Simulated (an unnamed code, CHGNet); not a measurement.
## InSe (P-6m2, No. 187; structure not from a measured cell): c axis length by level of theory

No measured value is used here.

```json
[
 {"level (code)": "CHGNet 0.3.0 (CHGNet)", "value (Å)": "17.241"},
 {"level (code)": "LDA (unnamed code)", "value (Å)": "16.265"},
 {"level (code)": "PBE (unnamed code)", "value (Å)": "18.601"},
 {"level (code)": "PBE-D4 (unnamed code)", "value (Å)": "16.562"},
 {"level (code)": "r²SCAN (unnamed code)", "value (Å)": "17.390"},
 {"level (code)": "r²SCAN-D4 (unnamed code)", "value (Å)": "16.980"},
 {"level (code)": "r²SCAN+rVV10 (unnamed code)", "value (Å)": "16.840"}
]
```

CHGNet 0.3.0, LDA, PBE, PBE-D4, r²SCAN, r²SCAN-D4, r²SCAN+rVV10: the relaxation could not lower the start's symmetry, so the cell can be a saddle point above a distorted one. The unnamed code's density-functional and Hartree–Fock values are scalar-relativistic unless marked +SOC, with PAW data made under PBE.

Machine-learned potentials (CHGNet 0.3.0) are trained on DFT data, which may include these solids.

The unnamed code is an electronic-structure program.
